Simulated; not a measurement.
The program is run on NiSb (P1, 8 atoms in the cell), and the run fails. The aim is a self-consistent single point with DFT, PBE, plane waves, PAW files.

Cell that was meant: a = 3.6016 Å, b = 3.6016 Å, c = 12.1504 Å, α = 90.00°, β = 90.00°, γ = 120.00°.

Part of the input:

Input:
```yaml
    - [-1.800790, 3.119060, 0.000000]
    - [0.000000, 0.000000, 12.150388]
  atoms:
    - { symbol: Ni, position_ang: [0.309862, 0.663100, 0.126789], spin: 2.0 }
    - { symbol: Ni, position_ang: [0.689465, 0.343989, 0.628612], spin: 2.0 }
    - { symbol: Ni, position_ang: [0.680560, 0.341827, 0.872580], spin: 2.0 }
    - { symbol: Ni, position_ang: [0.365206, 0.652261, 0.387257], spin: 2.0 }
    - { symbol: Sb, position_ang: [0.007518, 0.013122, -0.003050] }
    - { symbol: Sb, position_ang: [0.007410, 0.013128, 0.492893] }
    - { symbol: Sb, position_ang: [0.294404, 0.645770, 0.746313] }
    - { symbol: Sb, position_ang: [0.645573, 0.326803, 0.248609] }
kpoints:
  mp_grid: { grid: [4, 4, 1] }
hamiltonian:
```

Log, with long lists cut:

```
WARN basis.ecutwfc = 420 eV, the default
WARN dft: RAYON_NUM_THREADS=1 ignored (pool sized by the plan → 1); use --threads N
Pseudopotentials: kind: paw
Pseudopotential: Ni, paw, valence charge 18
Pseudopotential: Sb, paw, valence charge 15
Error: SCF: the overlap matrix is not positive definite, so this SCF or pass stopped before solving anything: energies and bands computed with it would not be physical. With PAW pseudopotential files every eigenvalue of that matrix must be above 0; at 10 of 10 k-points the lowest is not, and the worst, at k-point 7 (counted from zero), is -3.7e-1 (as computed, with no allowance for rounding). The cause is the files, the structure or the cutoff, not the eigensolver. Where the projector spheres of two atoms overlap (a projector without an augmentation charge has none), move the closest atoms apart or use files with smaller projector spheres; norm-conserving files [...]
```

Q: Read the log: what does the program object to, and what is the fix?

A: The program objects that the overlap matrix is not positive definite: the atoms lie far too close together, so their PAW spheres overlap. The cause is fractional positions typed under position_ang, which are read as Å and crowd all atoms near the origin. To fix it, make label and numbers agree, by changing either. The program stopped before any SCF iteration.

The sound input it was made from differs as follows (other fixes are possible):
```diff
-    - { symbol: Ni, position_ang: [0.309862, 0.663100, 0.126789], spin: 2.0 }
-    - { symbol: Ni, position_ang: [0.689465, 0.343989, 0.628612], spin: 2.0 }
-    - { symbol: Ni, position_ang: [0.680560, 0.341827, 0.872580], spin: 2.0 }
-    - { symbol: Ni, position_ang: [0.365206, 0.652261, 0.387257], spin: 2.0 }
-    - { symbol: Sb, position_ang: [0.007518, 0.013122, -0.003050] }
-    - { symbol: Sb, position_ang: [0.007410, 0.013128, 0.492893] }
-    - { symbol: Sb, position_ang: [0.294404, 0.645770, 0.746313] }
-    - { symbol: Sb, position_ang: [0.645573, 0.326803, 0.248609] }
+    - { symbol: Ni, position: [0.309861, 0.663099, 0.126789], spin: 2.0 }
+    - { symbol: Ni, position: [0.689466, 0.343990, 0.628608], spin: 2.0 }
+    - { symbol: Ni, position: [0.680561, 0.341827, 0.872575], spin: 2.0 }
+    - { symbol: Ni, position: [0.365206, 0.652260, 0.387256], spin: 2.0 }
+    - { symbol: Sb, position: [0.007518, 0.013123, -0.003050] }
+    - { symbol: Sb, position: [0.007411, 0.013128, 0.492890] }
+    - { symbol: Sb, position: [0.294404, 0.645770, 0.746319] }
+    - { symbol: Sb, position: [0.645573, 0.326802, 0.248613] }
```

With that input, the run converged in 18 iterations: free energy E − TS (on the zero of these files) -49296.9674 eV; Fermi level (on the code's own zero) 15.51 eV; pressure 9.90 GPa; largest force (vector length) 2.079 eV/Å; size of the cell's spin moment 0.00 μB (DFT, PBE, plane waves, PAW files).

On the sound input: the starting cell was generated: these elements placed on a structure prototype, without a prior relaxation; it need not be a known phase or ordering of this composition. Its atoms were displaced at random from the sites of space group no. 194. The starting moments vanished: the run ended non-magnetic, which need not be the lowest state. The program warned that a starting moment was not kept. With a pressure of about 10 GPa the cell is away from its equilibrium volume at this level. Forces in this geometry exceed 1 eV/Å. The program's pressure includes its estimate of the finite-basis (Pulay) stress. Without a gap this mesh is coarse (it stands for a supercell whose shortest vector is 12 Å).
